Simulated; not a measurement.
Carrier properties of RbAu (Pm-3m)

Given:

```
AuRb
1.0
    4.19768     0.00000     0.00000
    0.00000     4.19768     0.00000
    0.00000     0.00000     4.19768
Rb Au
1 1
Direct
  0.50000   0.50000   0.50000
  0.00000   0.00000   0.00000
```

All values below come from PBE, rigid bands (plane waves, PAW, scalar-relativistic). Condition of this run: functional PBE, cell relaxed with it. Cell: cell and atoms relaxed with PBE.

| Quantity | Value |
|---|---|
| band gap | 0.41 eV |
| electron conductivity mass (300 K, dilute) | 0.27 mₑ |
| effective density of states N_c (300 K) | 1.5e19 cm⁻³ |
| density-of-states mass, electrons | 0.71 mₑ |
| Seebeck coefficient, n-type 1e19 cm⁻³, 300 K | -253 μV/K |
| best n-type power factor at 300 K for τ = 10 fs (best axis; densities from 1e16 to 1e21 cm⁻³ tried, whether or not they can be reached) | 8.6 μW/(cm·K²) at 3e19 cm⁻³ |

Rigid bands; masses and Seebeck coefficients take one relaxation time τ for all states and one kind of carrier; polarons and phonon drag are left out. Spin-orbit coupling is left out.

Formula and space group known from diffraction (Crystallography Open Database), not checked to be the room-temperature form: RbAu (Pm-3m).
